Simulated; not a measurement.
# What Zr → Ti does to ZrO2

The parent structure is ZrO2 (space group P2_1/c, No. 14; a = 5.1893 Å, b = 5.2418 Å, c = 5.3790 Å, α = γ = 90.00°, β = 99.67°).

The change: every Zr is replaced by Ti; the structure is relaxed again.

Computed with PBE (plane waves to 420 eV, PAW, no spin-orbit coupling), earlier PAW set. Settings: 6×6×6 k-points, 0.05 eV Fermi–Dirac smearing, for the changed cell.

The volume per atom drops by 2.04 Å³ (12.02 Å³ → 9.98 Å³) and the space group remains P2_1/c (No. 14). The shortest interatomic distance drops by 0.189 Å, from 2.057 Å to 1.868 Å and the band gap drops by 1.28 eV to 2.38 eV. The gap character becomes indirect, Γ → k = (1/3, 0, -1/2) in the run's primitive reciprocal basis (base: indirect, Γ → Y₂) and the width of the top valence band goes up by 0.24 eV (0.68 eV → 0.92 eV). The valence-band top at Γ (three highest levels, from the VBM) becomes 0.00, -0.14, -0.61 eV (base: 0.00, -0.19, -0.55 eV).

Final structure:

```
CELL_PARAMETERS angstrom
      4.85644     0.00000     0.00000
      0.00000     4.90537     0.00000
     -0.91577     0.00000     5.02490
ATOMIC_POSITIONS crystal
  Ti 0.27547 0.05852 0.21778
  Ti 0.72453 0.55852 0.28222
  Ti 0.72453 0.94148 0.78222
  Ti 0.27547 0.44148 0.71778
  O  0.06040 0.31833 0.35716
  O  0.93960 0.81833 0.14284
  O  0.93960 0.68167 0.64284
  O  0.06040 0.18167 0.85716
  O  0.45048 0.75873 0.45490
  O  0.54952 0.25873 0.04510
  O  0.54952 0.24127 0.54510
  O  0.45048 0.74127 0.95490
```

No phonon test of stability was made. The final runs are not spin-polarised. This is not the structure that TiO2 has at room temperature and ambient pressure.

The program is a quantum-chemistry and plane-wave code.
